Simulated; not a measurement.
InCuS2, point defects

The reference is a 24-atom supercell of InCuS2 in the chalcopyrite structure (space group I-42d, No. 122; a = 5.577 Å, c = 11.234 Å) at its relaxed geometry.

One neutral defect a cell, atoms relaxed at fixed cell.

Level of theory: DFT with PBE, PAW potentials and a 420 eV plane-wave cutoff, no spin-orbit coupling.

```tsv
variant	largest displacement of a host atom from its site in the perfect cell	pressure
perfect supercell	–	0.0 GPa
Cu vacancy	0.09 Å	-0.5 GPa
Tl on a In site	0.10 Å	0.6 GPa
In vacancy, symmetric start	0.21 Å	-1.4 GPa
```

In so small a cell the defect repeats every few ångströms: this is an ordered compound, not a dilute defect. A case with no gap was solved on a k-mesh chosen for an insulator, which is coarse for it. Defects with a symmetric start kept the site's symmetry and may sit on a saddle; the others started slightly shaken. All final runs are without spin polarisation.
